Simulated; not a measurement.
Starting geometry of a relaxation of a model of amorphous Ga30O45, as a machine-learned potential (CHGNet) left it. It is a model cell: composition and starting density were chosen by hand, and all elements were melted together.

```xyz
75
Lattice="9.8678 0.0000 0.0000 0.0000 9.8678 0.0000 0.0000 0.0000 9.8678" Properties=species:S:1:pos:R:3 pbc="T T T"
Ga     8.9225     3.8078     5.6974
Ga     6.7265     7.9798     3.9270
Ga     2.1112     7.7469     3.8604
Ga     3.4933     5.5796     8.8304
Ga     8.7022     3.3432     2.0467
Ga     6.6566     5.7273     8.1959
Ga     1.4095     0.6876     3.4901
Ga     8.5548     0.0168     1.6575
Ga     9.2799     8.9095     5.7027
Ga     7.0580     0.1457     8.4605
Ga     1.4956     1.6315     0.7460
Ga     6.5366     7.5946     0.8132
Ga     1.2789     6.2076     6.6875
Ga     9.1202     8.0711     8.6608
Ga     0.4521     3.4299     8.6554
Ga     1.6210     3.7391     3.5522
Ga     4.2829     9.7879     5.4240
Ga     6.6091     2.8676     7.1706
Ga     3.4518     5.8239     2.0051
Ga     7.0769     1.2718     4.2371
Ga     1.4893     1.7404     6.1928
Ga     4.7304     8.3384     8.1662
Ga     4.3540     3.0775     5.2275
Ga     5.3721     3.5206     0.7003
Ga     9.3472     6.1074     3.7117
Ga     0.6108     5.8300     0.4495
Ga     2.2426     8.4373     0.4290
Ga     3.6849     1.7049     8.4000
Ga     4.3045     6.3513     5.7481
Ga     6.0311     5.1122     3.0499
O      0.3866     0.6379     5.1136
O      7.8699     1.5314     2.5487
O      0.3929     7.8209     7.0691
O      2.8174     9.5481     4.1499
O      0.0241     5.4019     5.4479
O      2.9268     5.2897     7.1202
O      7.6910     6.7576     9.3769
O      4.4585     4.2019     2.1986
O      2.5822     0.2847     9.8561
O      2.1544     5.4712     3.3696
O      0.1661     2.8240     6.9138
O      3.3079     7.5091     8.9775
O      5.3903     6.6218     1.9760
O      7.3965     8.4824     2.1994
O      2.7283     7.6481     2.0719
O      2.1063     2.6498     9.0218
O      9.4748     5.3519     1.9488
O      4.7591     2.8797     7.0480
O      0.5345     0.1761     1.9296
O      2.6183     7.1314     5.5248
O      5.8395     8.9071     9.5553
O      8.5070     9.5702     9.7225
O      2.4418     5.2928     0.4833
O      0.3599     5.2615     8.5139
O      5.2298     9.7763     7.1399
O      5.2441     4.9508     9.2687
O      5.4101     6.7901     7.2518
O      2.0223     2.2212     2.4990
O      0.5608     7.6476     0.1371
O      9.5936     3.4530     3.7773
O      7.4741     2.6087     5.4505
O      7.4307     6.1997     3.9360
O      2.8990     0.7876     6.8595
O      8.0733     8.9147     7.2707
O      9.7524     2.7863     0.5257
O      7.3831     1.9142     8.4535
O      7.6613     9.4133     4.7088
O      5.1523     1.4268     4.5294
O      0.1798     7.8307     4.0819
O      4.8704     1.9920     9.7811
O      2.4836     2.9482     5.0571
O      5.0050     4.8446     4.7864
O      5.0520     8.0300     4.7601
O      7.5001     4.5419     7.0953
O      6.9669     3.9949     1.7810
```

The numbers are results of PBE, scalar-relativistic without spin-orbit coupling (plane waves to 420 eV, PAW), not measurements. Sampling: the zone centre alone; Fermi-Dirac width 0.02 eV; no spin polarisation. The cell may change its shape at fixed volume.

Neighbours within Ga-Ga 2.68 Å, Ga-O 2.34 Å, O-O 1.58 Å count as bonded. Two cations that share two anions don't count as bonded, nor two that share one unless they lie closer than Ga-Ga 2.61 Å.

Question: What does the relaxation do?

Answer: The energy falls by 19 meV/atom in 11 steps, and the largest force component goes from 0.42 to 0.013 eV/Å. The run converged. Stress components of up to 2.0 GPa stay. Mean coordination at one set of cut-offs (metal atoms count anions alone where O, N, F or Cl are present): Ga 4.43 to 4.47, O 2.96 to 2.98.

Question: How do the atoms move (Å, apart from the cell's own change and a common shift)?

Answer: 
```json
[
 {"atom": "Ga10", "dx": "0.26", "dy": "0.19", "dz": "0.30"},
 {"atom": "O40", "dx": "-0.35", "dy": "-0.01", "dz": "-0.16"},
 {"atom": "O55", "dx": "-0.23", "dy": "0.14", "dz": "0.08"},
 {"atom": "O50", "dx": "0.00", "dy": "-0.18", "dz": "-0.20"},
 {"atom": "O52", "dx": "0.22", "dy": "0.13", "dz": "0.07"},
 {"atom": "Ga22", "dx": "0.26", "dy": "0.04", "dz": "0.00"},
 {"atom": "Ga25", "dx": "0.18", "dy": "-0.19", "dz": "-0.01"},
 {"atom": "O66", "dx": "-0.07", "dy": "0.17", "dz": "0.18"},
 {"atom": "Ga28", "dx": "0.01", "dy": "-0.24", "dz": "-0.10"},
 {"atom": "O70", "dx": "-0.25", "dy": "0.04", "dz": "0.03"},
 {"atom": "O64", "dx": "0.09", "dy": "0.20", "dz": "0.12"},
 {"atom": "O38", "dx": "-0.22", "dy": "0.07", "dz": "0.04"},
 {"atom": "O42", "dx": "0.21", "dy": "0.02", "dz": "0.10"},
 {"atom": "O49", "dx": "0.16", "dy": "-0.17", "dz": "-0.01"},
 {"atom": "O63", "dx": "-0.14", "dy": "0.01", "dz": "-0.16"},
 {"atom": "O75", "dx": "-0.14", "dy": "-0.14", "dz": "0.05"},
 {"atom": "O47", "dx": "-0.16", "dy": "-0.05", "dz": "-0.11"},
 {"atom": "O60", "dx": "-0.06", "dy": "0.19", "dz": "0.00"},
 {"atom": "O32", "dx": "0.15", "dy": "-0.01", "dz": "0.12"},
 {"atom": "O39", "dx": "-0.03", "dy": "-0.03", "dz": "-0.19"},
 {"atom": "Ga20", "dx": "0.07", "dy": "-0.06", "dz": "0.15"},
 {"atom": "O61", "dx": "0.02", "dy": "-0.10", "dz": "0.14"},
 {"atom": "O36", "dx": "0.08", "dy": "0.15", "dz": "-0.01"},
 {"atom": "Ga8", "dx": "0.13", "dy": "-0.01", "dz": "0.11"},
 {"atom": "Ga18", "dx": "-0.09", "dy": "-0.03", "dz": "0.13"},
 {"atom": "Ga19", "dx": "-0.12", "dy": "0.04", "dz": "-0.11"},
 {"atom": "O46", "dx": "-0.01", "dy": "-0.07", "dz": "-0.15"},
 {"atom": "O57", "dx": "0.15", "dy": "0.02", "dz": "-0.03"},
 {"atom": "Ga24", "dx": "-0.15", "dy": "-0.03", "dz": "0.03"},
 {"atom": "O73", "dx": "0.02", "dy": "0.04", "dz": "0.13"},
 {"atom": "Ga4", "dx": "0.10", "dy": "0.07", "dz": "-0.05"},
 {"atom": "O51", "dx": "0.11", "dy": "0.07", "dz": "0.03"},
 {"atom": "Ga2", "dx": "0.10", "dy": "-0.04", "dz": "0.06"},
 {"atom": "Ga17", "dx": "-0.11", "dy": "0.02", "dz": "0.02"},
 {"atom": "O34", "dx": "0.05", "dy": "-0.02", "dz": "-0.11"},
 {"atom": "Ga7", "dx": "0.08", "dy": "-0.04", "dz": "-0.08"},
 {"atom": "Ga11", "dx": "0.07", "dy": "0.03", "dz": "-0.08"},
 {"atom": "Ga26", "dx": "-0.06", "dy": "-0.01", "dz": "-0.09"},
 {"atom": "O37", "dx": "0.01", "dy": "0.09", "dz": "-0.05"},
 {"atom": "O35", "dx": "-0.04", "dy": "-0.01", "dz": "0.10"},
 {"atom": "Ga16", "dx": "0.07", "dy": "-0.05", "dz": "-0.06"},
 {"atom": "Ga21", "dx": "-0.08", "dy": "0.00", "dz": "-0.07"},
 {"atom": "O74", "dx": "-0.02", "dy": "-0.08", "dz": "0.06"},
 {"atom": "O54", "dx": "-0.02", "dy": "-0.10", "dz": "-0.01"},
 {"atom": "Ga14", "dx": "0.07", "dy": "0.07", "dz": "0.00"},
 {"atom": "O58", "dx": "-0.05", "dy": "-0.03", "dz": "-0.08"},
 {"atom": "O65", "dx": "-0.01", "dy": "-0.09", "dz": "0.03"},
 {"atom": "Ga6", "dx": "0.08", "dy": "0.06", "dz": "0.00"},
 {"atom": "O71", "dx": "0.00", "dy": "0.01", "dz": "-0.09"},
 {"atom": "Ga12", "dx": "-0.02", "dy": "0.08", "dz": "0.05"},
 {"atom": "Ga30", "dx": "-0.05", "dy": "0.05", "dz": "-0.06"},
 {"atom": "Ga1", "dx": "-0.02", "dy": "-0.01", "dz": "0.08"},
 {"atom": "O67", "dx": "0.06", "dy": "-0.05", "dz": "0.03"},
 {"atom": "O69", "dx": "-0.01", "dy": "-0.07", "dz": "0.05"},
 {"atom": "O41", "dx": "-0.08", "dy": "-0.02", "dz": "0.03"},
 {"atom": "O48", "dx": "-0.08", "dy": "-0.01", "dz": "0.01"},
 {"atom": "O59", "dx": "0.01", "dy": "-0.03", "dz": "-0.07"},
 {"atom": "O53", "dx": "-0.04", "dy": "-0.01", "dz": "-0.07"},
 {"atom": "Ga3", "dx": "0.00", "dy": "0.07", "dz": "-0.01"},
 {"atom": "O44", "dx": "-0.04", "dy": "0.06", "dz": "0.00"},
 {"atom": "O45", "dx": "-0.03", "dy": "-0.01", "dz": "-0.06"},
 {"atom": "Ga15", "dx": "-0.01", "dy": "-0.06", "dz": "0.01"},
 {"atom": "Ga13", "dx": "-0.02", "dy": "-0.05", "dz": "-0.04"},
 {"atom": "O31", "dx": "-0.03", "dy": "0.02", "dz": "-0.05"},
 {"atom": "Ga5", "dx": "-0.05", "dy": "0.02", "dz": "0.02"},
 {"atom": "O62", "dx": "0.01", "dy": "0.00", "dz": "-0.06"},
 {"atom": "O68", "dx": "0.03", "dy": "-0.02", "dz": "0.04"},
 {"atom": "O43", "dx": "-0.05", "dy": "-0.02", "dz": "0.00"},
 {"atom": "O33", "dx": "0.00", "dy": "-0.03", "dz": "-0.04"},
 {"atom": "Ga29", "dx": "0.04", "dy": "0.01", "dz": "0.02"},
 {"atom": "O72", "dx": "0.02", "dy": "-0.03", "dz": "-0.02"},
 {"atom": "Ga23", "dx": "0.02", "dy": "0.00", "dz": "0.03"},
 {"atom": "Ga9", "dx": "0.02", "dy": "-0.02", "dz": "0.01"},
 {"atom": "Ga27", "dx": "-0.02", "dy": "0.02", "dz": "0.00"},
 {"atom": "O56", "dx": "0.02", "dy": "0.00", "dz": "0.01"}
]
```
